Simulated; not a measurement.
Base system: BaTiO$_{3}$ in the cubic perovskite structure (space group Pm-3m, No. 221; a = 3.9346 Å). Axes: x, y, z lie along the cube axes.

All numbers come from LDA (plane waves to 420 eV, PAW, no spin-orbit coupling).

For the base:

```
Quantity    Value
--------  -------
Band gap  1.83 eV
```

One thing is altered: tensile biaxial strain of 2.00 % in the plane normal to [111], as in epitaxy on a mismatched substrate; the out-of-plane cell vector and the atoms relax.

Q: What happens to the electron mass?

A: The electron mass is 0.65 mₑ out of plane, 0.51 mₑ in plane (at Γ).

Q: What does the calculation give for the band gap after the change?

A: The band gap shrinks by 0.18 eV, from 1.83 eV to 1.65 eV.

Q: How does this affect the in-plane stress?

A: The mean in-plane stress (compression positive) comes out as -7.8 GPa.

Effective masses come from finite differences of ±0.01 Å⁻¹. No phonon test of stability was made. The final runs are not spin-polarised. Many cubic perovskites are stable only at high temperature; tilts and polar distortions were not tested. This is not the structure that BaTiO3 has at room temperature and ambient pressure.

The program is a code for electronic structure.
